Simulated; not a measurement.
S on the 1x1 (111) surface of fcc Cu, one in a 1x1 cell, energies for each (5.7 Å²). Energies are against ⅛ S8(g), without zero-point or thermal terms; each row is named by its start.

The numbers are results of PBE (plane waves to 420 eV, PAW), not measurements.

### Question
Which site has the lowest adsorption energy?
A) top Cu
B) hollow Cu-Cu-Cu over Cu at depth 4.1 Å
C) hollow Cu-Cu-Cu over Cu at depth 2.1 Å
D) bridge Cu-Cu (span 2.6 Å)

### Answer
A, top Cu. Adsorption energies: top Cu 0.36 eV; bridge Cu-Cu (span 2.6 Å) 0.45 eV; hollow Cu-Cu-Cu over Cu at depth 2.1 Å 0.46 eV; hollow Cu-Cu-Cu over Cu at depth 4.1 Å 0.46 eV. All are positive, so S in this layer is less stable than in S8 at every site. This is a full monolayer, with S atoms only 2.6 Å apart; the order doesn't carry over to low coverage, where S prefers hollows.
